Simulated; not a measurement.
# Rock-salt CdTe (model structure) (like a known high-pressure phase): lattice parameter a by level of theory

No measured value is used here.

```tsv
level (code)	value (Å)
LDA	5.930
PBE	6.124
PBEsol	5.998
PBE-D3(BJ)	6.021
PBE-D4	6.026
rVV10	6.160
r²SCAN	6.085
```

The program's density-functional and Hartree–Fock values are scalar-relativistic unless marked +SOC, with PAW data made under PBE.

A model structure was made by putting elements into a prototype or built by hand; it is no filed structure, need not be a known phase, and can be a saddle point held by its symmetry.

The program is a quantum-chemistry and plane-wave code.
